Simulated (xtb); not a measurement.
xtb 6.7.1, GFN2-xTB: Cr(NH)(NtBu)(F)(OMe) (C[O][Cr](=[NH])([F])=[N]C(C)(C)C), 23 atoms. The geometry is a generated start, not checked to be a minimum at this level.

```json
{
  "method": "GFN2-xTB",
  "--acc": "1 (default)",
  "--etemp (K)": "300 (default)",
  "detailed input (--input)": "none: ANC optimiser, Lindh (1995) Hessian, microcycle=20, maxdispl=1.0, hlow=0.01 (default)",
  "basis_functions": "59",
  "valence_electrons": "62"
}
```

```xyz
23

Cr     0.3845     1.2659    -1.3321
N      0.0323     0.5316    -2.7572
H     -0.2128    -0.0394    -3.5549
N     -0.2951     0.4533    -0.0770
C     -0.9645    -0.4986     0.6961
C     -0.7954    -1.8752     0.0254
C     -0.3880    -0.5334     2.1241
C     -2.4574    -0.1270     0.7379
H     -1.3182    -2.6401     0.5918
H     -1.1945    -1.8288    -0.9845
H      0.2610    -2.1254    -0.0331
H     -0.8815    -1.3027     2.7124
H      0.6775    -0.7440     2.0860
H     -0.5357     0.4295     2.6062
H     -3.0225    -0.8921     1.2608
H     -2.5878     0.8247     1.2454
H     -2.8270    -0.0289    -0.2801
F     -0.4818     2.8074    -1.3526
O      2.0532     1.4146    -1.0878
C      3.3672     1.2609    -0.7294
H      3.6391     0.1996    -0.7722
H      4.0167     1.8170    -1.4171
H      3.5307     1.6310     0.2920
```

Charge 0 and multiplicity 1 are set for this test and not shown to be the ground state.

The structure is relaxed from this start with --opt LEVEL for the levels crude, sloppy, loose, lax, normal, tight, vtight, extreme, once each. Up to the end of the extreme run atoms move by at most 0.85 Å along an axis.

### Question
Which level is enough to come within 1 meV of the tightest end point?

### Answer
tight: 56 cycles against 94, ending 0.36 meV above.

| level | cycles | energy above the extreme run (meV) | gradient norm (eV/Å) |
|---|---|---|---|
| crude | 1 | 13 | 0.18 |
| sloppy | 1 | 13 | 0.18 |
| loose | 1 | 13 | 0.18 |
| lax | 3 | 12 | 0.12 |
| normal | 10 | 8.6 | 0.037 |
| tight | 56 | 0.36 | 0.011 |
| vtight | 91 | under 0.01 | 0.0021 |
| extreme | 94 | — | 0.0018 |
